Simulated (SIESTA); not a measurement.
A self-consistent single point of MgO (I4mm, 2 atoms in the cell) with SIESTA.

Level of theory: GGA PBE, numerical atomic orbitals DZP, PseudoDojo PBE standard norm-conserving potentials (rewritten from UPF to PSML) (SIESTA).

```
CELL_PARAMETERS angstrom
      0.00000     2.09869     2.09869
      2.09869     0.00000     2.09869
      2.09869     2.09869     0.00000
ATOMIC_POSITIONS crystal
  Mg 0.01191 0.01191 0.98809
  O  0.50000 0.50000 0.50000
```

Reference input (self-consistent single point, DFT, GGA PBE, numerical atomic orbitals DZP, PseudoDojo PBE standard norm-conserving potentials (rewritten from UPF to PSML)): XC.functional = GGA; XC.authors = PBE; potentials = PseudoDojo PBE standard; PAO.BasisSize = DZP; PAO.EnergyShift = 0.01 Ry; MeshCutoff = 350 Ry; kgrid.MonkhorstPack = 7 7 7; OccupationFunction = FD; ElectronicTemperature = 0.02 eV; MaxSCFIterations = 150; SCF.Mixer.Method = Broyden; SCF.Mixer.Weight = 0.2. This run's input differs from it in these lines:

```diff
@@ -28,5 +28,5 @@
 %block kgrid.MonkhorstPack
-    7   0   0  0.0
-    0   7   0  0.0
-    0   0   7  0.0
+    5   0   0  0.0
+    0   5   0  0.0
+    0   0   5  0.0
 %endblock kgrid.MonkhorstPack
```

Output, abridged:

```
        iscf     Eharris(eV)        E_KS(eV)     FreeEng(eV)     dDmax    Ef(eV) dHmax(eV)
   scf:    1    -2059.934411    -2066.907642    -2066.907642  1.293862 -8.163201  7.272266
   scf:    2    -2068.703909    -2067.913324    -2067.913324  0.163957 -5.904211  3.503609
   scf:    3    -2068.326158    -2068.226471    -2068.226471  0.183856 -3.841298  1.350057
   scf:    4    -2068.235993    -2068.232935    -2068.232935  0.030434 -4.516573  0.196333
   scf:    5    -2068.234124    -2068.233859    -2068.233859  0.014952 -4.610403  0.010330
   [... 4 lines left out ...]
   scf:   10    -2068.233869    -2068.233868    -2068.233868  0.000240 -4.608653  0.000526
   scf:   11    -2068.233868    -2068.233868    -2068.233868  0.000027 -4.608572  0.000264
   scf:   12    -2068.233868    -2068.233868    -2068.233868  0.000011 -4.608572  0.000190
   scf:   13    -2068.233868    -2068.233868    -2068.233868  0.000007 -4.608545  0.000144
SCF Convergence by DM+H criterion
max |DM_out - DM_in|         :     0.0000070029
max |H_out - H_in|      (eV) :     0.0001435287
SCF cycle converged after 13 iterations

Using DM_out to compute the final energy and forces

siesta: E_KS(eV) =            -2068.2339

siesta: E_KS - E_eggbox =     -2068.2339

siesta: Atomic forces (eV/Ang):
     1   -0.000027   -0.000027   -0.378740
     2   -0.000064   -0.000064    0.349667
   Tot   -0.000090   -0.000090   -0.029073
   Max    0.378740
   Res    0.210441    sqrt( Sum f_i^2 / 3N )
   Max    0.378740    constrained

Stress tensor Voigt[x,y,z,yz,xz,xy] (kbar):      -63.02      -63.02      -71.72       -0.67       -0.67       -0.67
(Free)E + p*V (eV/cell)    -2067.4732
Target enthalpy (eV/cell)    -2068.2339

siesta: Program's energy decomposition (eV):
siesta: FreeEng =     -2068.233868

   [... lines left out ...]
siesta: Cell volume =         18.487227 Ang**3
siesta:          65.91876249         44.36655362  kBar
   [... lines left out ...]
               2s      2s      2py     2pz     2px     2py     2pz     2px
               3Pdxy   3Pdyz   3Pdz2   3Pdxz   3Pdx2-y2
   2  6.954   1.679   0.024   2.135   2.135   2.135  -0.391  -0.391  -0.391
              0.003   0.003   0.005   0.003   0.005

mulliken: Qtot =       16.000

Mulliken Atomic Populations:
Atom #   charge [q] valence [e]  Species
     1     0.954465    9.045535  Mg
     2    -0.954465    6.954465  O
 Total    -0.000000
```

The run converged in 13 iterations. Against the reference run the free energy rises by 1.1 meV/atom, the pressure moves little (6.57 to 6.59 GPa), the largest force hardly changes (0.378 to 0.379 eV/Å) and the gap on the mesh moves little (4.721 to 4.719 eV).

The starting cell has typed, rounded lattice constants, without a prior relaxation at this level. Its lattice was rescaled by up to half a per cent. One atom was moved a little off its site on purpose. Values carry the incompleteness of an atom-centred basis. With a pressure of about 7 GPa the cell is away from its equilibrium volume at this level.
